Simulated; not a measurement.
An input (r2SCAN+rVV10, scalar-relativistic without spin-orbit coupling):

Input:
```yaml
crystal:
  lattice:
    - [3.7656946665, 0, 0]
    - [0, 3.7656946665, 0]
    - [0, 0, 4.7817011828]
  atoms:
    - { symbol: Sn, position: [0.5, 0, 0.2405878426] }
    - { symbol: Sn, position: [0, 0.5, 0.7594121574] }
    - { symbol: O, position: [0, 0, 0] }
    - { symbol: O, position: [0.5, 0.5, 0] }
basis: { ecutwfc: 500, ecutrho_ratio: 4, xc_grid: 4, fft_grid_basis: typed }
kpoints: { mp_grid: { grid: [9, 9, 7] } }
hamiltonian:
  xc: r2scan
  dispersion: rvv10
  pseudopotentials: { kind: paw }
scf: { occupations: { method: fermi_dirac, width: 0.05 } }
relax: { f_tol: 0.005, max_steps: 50, cell: { stress_tol: 0.01, fix: [a, b, gamma] } }
output: { forces: true, stress: true }
checkpoint: { write: state.ck, write_every: 1000 }
```

### Question
Which set-up lines will the program print for symmetry, k-points, plane waves at Γ and bands?

### Answer
Space group P4/nmm (ITA 129) with 16 operations, k-points 60 of 567, 1697 plane waves at Γ, 24 bands.

### Question
And the final pressure?

### Answer
0.95 GPa (compression positive).

The pressure comes from the in-plane axes, which are held fixed; the stress along c is relaxed away. The cell is slightly compressed in plane against the crystal relaxed at this level. So strained, its bands overlap by about 0.14 eV, which makes it a semimetal in this run, while the unstrained crystal keeps a tiny gap of about 0.009 eV at the same level. Real, unstrained SnO is a semiconductor with a small indirect gap. Convergence of the stress with the k-mesh is not shown. No symmetry-breaking start was tried, so stability is untested.
